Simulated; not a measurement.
A periodic model of molten Be24Al16O48: The frame is taken from the liquid, at a set temperature of 3000 K (mean kinetic temperature of the stretch 2836 K), run with the CHGNet potential and a short-range wall. O atoms were pushed apart under 1.9 Å during the dynamics, to hinder bonds among them. The volume is set by the preparation, not predicted. It is a model cell: composition and starting density were chosen by hand, and all elements were melted together. The stretch lasted under a few ps.

```
CELL_PARAMETERS angstrom
      9.45581     0.00000     0.00000
      0.00000     9.45581     0.00000
      0.00000     0.00000     9.45581
ATOMIC_POSITIONS crystal
  Be 0.39883 0.45536 0.79085
  Be 0.48232 0.28172 0.40794
  Be 0.18849 0.28461 0.33132
  Be 0.66280 0.63338 0.39184
  Be 0.59021 0.59828 0.20373
  Be 0.52573 0.55323 0.59947
  Be 0.88701 0.84690 0.88183
  Be 0.86208 0.22425 0.58483
  Be 0.26711 0.96186 0.24525
  Be 0.60095 0.92590 0.93805
  Be 0.21800 0.24390 0.62673
  Be 0.34040 0.32476 0.10958
  Be 0.85489 0.16907 0.97525
  Be 0.38589 0.92039 0.75001
  Be 0.80544 0.46946 0.38387
  Be 0.04145 0.44573 0.20894
  Be 0.03399 0.85579 0.14391
  Be 0.69419 0.10633 0.44580
  Be 0.23150 0.94344 0.97085
  Be 0.27315 0.02447 0.52886
  Be 0.33862 0.22545 0.92400
  Be 0.40165 0.69609 0.73282
  Be 0.11650 0.34178 0.02133
  Be 0.06905 0.16213 0.12248
  Al 0.02190 0.05258 0.48233
  Al 0.97976 0.63109 0.95031
  Al 0.20419 0.53102 0.51449
  Al 0.85772 0.80101 0.47825
  Al 0.80544 0.52343 0.64231
  Al 0.33748 0.64973 0.99156
  Al 0.32371 0.70522 0.28774
  Al 0.69292 0.66382 0.87639
  Al 0.05441 0.07670 0.83035
  Al 0.78340 0.40906 0.14602
  Al 0.52507 0.87606 0.48180
  Al 0.75503 0.04014 0.74764
  Al 0.08002 0.75225 0.69312
  Al 0.49563 0.18947 0.68653
  Al 0.76287 0.86413 0.21329
  Al 0.59804 0.15761 0.13386
  O  0.18145 0.11424 0.33206
  O  0.85396 0.11667 0.46805
  O  0.43578 0.66429 0.14620
  O  0.35281 0.31311 0.28472
  O  0.65315 0.72123 0.26188
  O  0.41787 0.17405 0.07447
  O  0.65465 0.45937 0.29595
  O  0.50685 0.68004 0.45857
  O  0.01520 0.24698 0.71334
  O  0.35374 0.54223 0.64835
  O  0.63339 0.54537 0.71700
  O  0.65734 0.94355 0.39936
  O  0.86271 0.03972 0.89016
  O  0.26790 0.40909 0.00244
  O  0.33653 0.89203 0.37990
  O  0.79725 0.63177 0.50245
  O  0.88911 0.81919 0.07246
  O  0.43848 0.00427 0.59951
  O  0.02252 0.19550 0.97714
  O  0.90942 0.38717 0.28502
  O  0.53364 0.32249 0.57793
  O  0.18804 0.09414 0.62063
  O  0.48810 0.59618 0.85374
  O  0.06032 0.63423 0.57458
  O  0.61345 0.99352 0.09659
  O  0.71651 0.19978 0.68440
  O  0.23549 0.07973 0.87123
  O  0.12776 0.63014 0.85169
  O  0.41193 0.82788 0.90932
  O  0.72139 0.87493 0.63705
  O  0.14453 0.00860 0.10464
  O  0.21089 0.33552 0.48424
  O  0.17460 0.74973 0.18831
  O  0.55020 0.06198 0.81165
  O  0.84868 0.40703 0.52892
  O  0.01173 0.50459 0.05755
  O  0.72264 0.84172 0.90085
  O  0.79295 0.22516 0.10584
  O  0.34446 0.29522 0.78431
  O  0.05552 0.85880 0.86506
  O  0.19408 0.58470 0.34464
  O  0.27586 0.81288 0.67395
  O  0.86143 0.63500 0.80304
  O  0.00042 0.88842 0.56029
  O  0.71315 0.56569 0.04818
  O  0.12998 0.29159 0.16658
  O  0.60601 0.19432 0.32995
  O  0.90814 0.85572 0.32163
```

The numbers are results of PBE, scalar-relativistic without spin-orbit coupling (plane waves to 420 eV, PAW), not measurements. Sampling: the zone centre alone; Fermi-Dirac width 0.1 eV; no spin polarisation.

Question: What static pressure (without the ions' kinetic part) does the frame have on this sampling and cutoff?

Answer: 7.31 GPa

Question: Which atoms bear the largest forces, and how large is the r.m.s. force component?

Answer: Be20 (6.95 eV/Å along [0.67, -0.54, -0.50]), O63 (6.82 eV/Å along [-0.81, 0.03, 0.58]), O65 (6.30 eV/Å along [0.39, -0.91, -0.12]), O75 (6.23 eV/Å along [0.13, -0.98, -0.13]), Be12 (6.23 eV/Å along [0.22, -0.25, 0.94]), Al36 (6.09 eV/Å along [-0.75, -0.56, -0.36]), O73 (5.92 eV/Å along [-0.17, 0.66, -0.73]), O56 (5.91 eV/Å along [-0.40, 0.40, -0.83]). The r.m.s. component is 2.10 eV/Å.
